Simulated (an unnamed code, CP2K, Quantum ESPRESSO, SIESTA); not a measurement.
# Ag2O (Pn-3m, 6 atoms in the cell) computed with different codes at matched settings

Self-consistent single point.

```xyz
6
Lattice="4.8435 0.0000 0.0000 0.0000 4.8435 0.0000 0.0000 0.0000 4.8435" Properties=species:S:1:pos:R:3 pbc="T T T"
Ag     3.6326     1.2109     3.6326
Ag     1.2109     3.6326     3.6326
Ag     3.6326     3.6326     1.2109
Ag     1.2109     1.2109     1.2109
O      0.0000     0.0000     0.0000
O      2.4218     2.4218     2.4218
```

Shared settings, as the unnamed code writes them: kpoints.mp_grid.grid = 5 5 5; scf.occupations.method = fermi_dirac; scf.occupations.width = 0.05 eV. Potentials and cutoffs stand in the table.

| code | model | pressure (GPa) | cutoff |
|---|---|---|---|
| Quantum ESPRESSO | LDA (PW92), PseudoDojo standard norm-conserving (LDA) pseudopotentials | -9.59 | 90 Ry |
| unnamed code | LDA (PW92), default PAW files made with PBE | -9.92 | default |
| CP2K | LDA (Pade form), GPW, DZVP-MOLOPT-PBE-GTH basis, GTH-PBE potentials (POTENTIAL_UZH) | -7.02 | grid 500 Ry |
| SIESTA | LDA PW92, numerical atomic orbitals DZP, PseudoDojo LDA standard norm-conserving potentials (rewritten from UPF to PSML) | -12.75 | grid 400 Ry |

No clean gap comes from Quantum ESPRESSO, the unnamed code, CP2K and SIESTA: levels at the Fermi energy touch, overlap or are partly filled at this smearing.

The spread over the programs that give each value: pressure within 5.73 GPa.

CP2K and SIESTA use small atom-centred bases, whose incompleteness enters pressures, forces and empty levels differently from a plane-wave cutoff. The unnamed code's pressure is given at a fixed set of plane waves, as the other plane-wave codes print theirs; with its correction for the finite basis it is -9.60 GPa (the shift of 0.32 GPa shows how far the cutoff is from converged). In the pressure, CP2K (by 2.73) and SIESTA (by 3.00) lie more than 1 GPa from the median of the plane-wave programs.

The starting cell has typed, rounded lattice constants, without a prior relaxation at this level. Its lattice was rescaled by a random factor within 2.5 % of one.

Left out of this page: GPAW and FLEUR (not drawn, or without a comparable value).

Keys are those of the unnamed code.
